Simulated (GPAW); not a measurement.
Several settings converged on Ba (Im-3m, 1 atom in the cell)

```yaml
crystal:
  lattice:
    - [-2.49745, 2.49745, 2.49745]
    - [2.49745, -2.49745, 2.49745]
    - [2.49745, 2.49745, -2.49745]
  atoms:
    - { symbol: Ba, position: [0.00000, 0.00000, 0.00000] }
```

Base method: PBE, GPAW PAW datasets PBE (gpaw-data 1.0.1) (plane waves; GPAW).

Base settings: mode = pw; ecut = 600 eV; xc = PBE; kpts = 7 7 7; mesh shift (steps) = 0 0 0; occupations.name = methfessel-paxton; occupations.width = 0.1 eV; occupations.order = 0; nbands = -7; symmetry.symmorphic = false.

The count of work is k-points × plane waves × bands × iterations; it is no time. 

**The width of Fermi-Dirac smearing**

In this ladder: kpts = 12 12 12; occupations.name = fermi-dirac; occupations.order = default.

Narrow widths need finer meshes than wide ones, so the last steps can hold mesh noise.

Only quantities that move along the ladder and can be compared are tabulated; pressure is left out, as mesh noise rules it at narrow widths, and so is the force, which is zero by symmetry.

| occupations.width | free energy less the last step's (meV/atom) | energy extrapolated to zero width less the last step's (meV/atom) |
|---|---|---|
| 1 eV | -2274.04 | -384.00 |
| 0.5 eV | -657.64 | -26.32 |
| 0.3 eV | -228.77 | 17.59 |
| 0.2 eV | -90.43 | 11.39 |
| 0.1 eV | -15.96 | 0.85 |
| 0.05 eV | 0.00 | 0.00 |

Widest occupations.width that holds the free energy within 5 meV/atom: not settled: the last two steps still differ by 16 meV/atom, over half the tolerance, so the ladder does not show it.

Widest occupations.width that holds the energy extrapolated to zero width within 2 meV/atom of the last step, with all finer ones: 0.1 eV; the step before is off by 11 meV/atom.

The extrapolation to zero width removes most of the smearing's effect on the energy.

**The width of Methfessel-Paxton smearing**

In this ladder: kpts = 12 12 12; occupations.order = 1.

Narrow widths need finer meshes than wide ones, so the last steps can hold mesh noise.

Only quantities that move along the ladder and can be compared are tabulated; pressure is left out, as mesh noise rules it at narrow widths, and so is the force, which is zero by symmetry.

| occupations.width | free energy less the last step's (meV/atom) |
|---|---|
| 1 eV | 29.62 |
| 0.5 eV | 12.35 |
| 0.3 eV | 1.30 |
| 0.2 eV | 0.01 |
| 0.1 eV | -0.16 |
| 0.05 eV | 0.00 |

Widest occupations.width that holds the free energy within 1 meV/atom of the last step, with all finer ones: 0.2 eV; the step before is off by 1.3 meV/atom.

**The mesh under tetrahedron occupations**

In this ladder: occupations.name = improved-tetrahedron-method; occupations.width = default; occupations.order = default.

Only quantities that move along the ladder and can be compared are tabulated.

| kpts | free energy less the last step's (meV/atom) | pressure (GPa) | count of work / last |
|---|---|---|---|
| 4 4 4 | 9.98 | 0.45 | 0.022 |
| 5 5 5 | 1.18 | 0.30 | 0.030 |
| 6 6 6 | 5.43 | 0.42 | 0.044 |
| 7 7 7 | 4.72 | 0.26 | 0.055 |
| 9 9 9 | 0.01 | 0.23 | 0.097 |
| 11 11 11 | -0.80 | 0.22 | 0.15 |
| 14 14 14 | -0.08 | 0.20 | 0.29 |
| 17 17 17 | 0.07 | 0.19 | 0.50 |
| 22 22 22 | 0.00 | 0.19 | 1.0 |

Coarsest kpts that holds the pressure within 0.1 GPa of the last step, with all finer ones: 7 7 7, at 0.055 of the last step's count of work; the step before is off by 0.23 GPa.

Coarsest kpts that holds the free energy within 1 meV/atom of the last step, with all finer ones: 9 9 9, at 0.097 of the last step's count of work; the step before is off by 4.7 meV/atom.

On the base run: the starting cell has typed, rounded lattice constants, without a prior relaxation at this level. Its lattice was rescaled by up to half a per cent.

Left out of this page: 4 runs of the series outside the window shown, repeating another row's setting, or not comparable.
